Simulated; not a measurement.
Functionals compared on the (111) surface of rock-salt TiN in its 1x1 cell (cut with top plane Ti, bottom plane N), outermost plane spacing 1.23 Å in the ideal cut, in the program (plane waves, PAW). The structure was relaxed with PBE; the other rows are single points on it, each with its references at the same level. Cutoff 420 eV (500 eV for r2SCAN). The surface energy is the mean of two unlike faces.

Model: 10-atom slab, N5Ti5, 11.0 Å thick at the start, 14x14x1 mesh, Fermi-Dirac 0.1 eV, dipole correction, all atoms relaxed; start symmetry kept, larger cells not searched; no spin, no spin-orbit, no U. These notes are the PBE run's.

| functional | surface energy (J/m²) | work function of the top face (eV) | rough cost of the single point |
|---|---|---|---|
| PBE | 3.36 | 4.62 | – |
| LDA | 4.02 | 4.80 | very roughly 28 core-seconds |
| PBEsol | 3.75 | 4.68 | roughly 29 core-seconds |
| RPBE | 3.07 | 4.51 | about 30 core-seconds (a rough figure) |
| r2SCAN | 3.58 | 4.76 | roughly 60 core-seconds |

The program is a quantum-chemistry and plane-wave code.
